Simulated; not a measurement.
```xyz
8
Lattice="4.2465 0.0000 0.0000 -2.1232 3.6776 0.0000 0.0000 0.0000 31.9400" Properties=species:S:1:pos:R:3 pbc="T T T"
I      2.1232     1.2259     8.7959
Cd     0.0000     0.0000    10.5307
I      0.0000     2.4517    12.2614
Te     2.1232     1.2259    15.4737
Bi     0.0000     2.4517    17.2623
Te     0.0000     0.0000    19.3533
Bi     2.1232     1.2259    21.4463
Te     0.0000     2.4517    23.2365
```

Levels used, each named beside its values: PBE+D3(BJ) (plane waves to 420 eV, PAW); PBE+D3(BJ) with spin-orbit coupling (plane waves to 420 eV, PAW); HSE06 (plane waves to 420 eV, PAW). Geometries and values that name no level are of the first. Values not marked SOC have no spin–orbit coupling. Its k-point mesh 9×9×1, Fermi–Dirac width 0.01 eV. HSE06 ran on meshes of its own (6×6×1); its edges and gaps are taken over the mesh and over extra points off it, mostly where PBE has its edges. A dipole correction is on.

**Question.** Name the layers and their stacking, and give its binding, gap and band alignment.

**Answer.** Bi2Te3 (1×1) on CdI2 (1×1), started at antiparallel, no shift (CdI2 octahedral (1T); with I of the lower layer towards Te of the upper; facing atoms over hollows or bridges; layers strained to one cell).
The step of the vacuum level across the stack (top less bottom) is +0.04 eV, the in-plane strain of Bi2Te3 against the same sheet relaxed alone is -2.5 % and the interaction energy of the frozen layers is -17.8 meV/Å². The interaction energy without the D3 term at this geometry comes out as +2.2 meV/Å² and the PBE gap over the mesh and listed points off it is 1.22 eV, indirect (lowest direct gap 1.47 eV). The valence and conduction edges under the vacuum level of the lower face is 5.15 and 3.93 eV. The HSE06 gap at the same geometry comes out as 1.72 eV and the PBE+SOC gap at the same geometry is 0.29 eV. The valence and conduction offsets, upper less lower, from the shift of the potential inside the sheets comes out as +1.16 and -0.04 eV and the pair of offsets from the separate layers' vacuum levels is +1.10 and -0.10 eV.
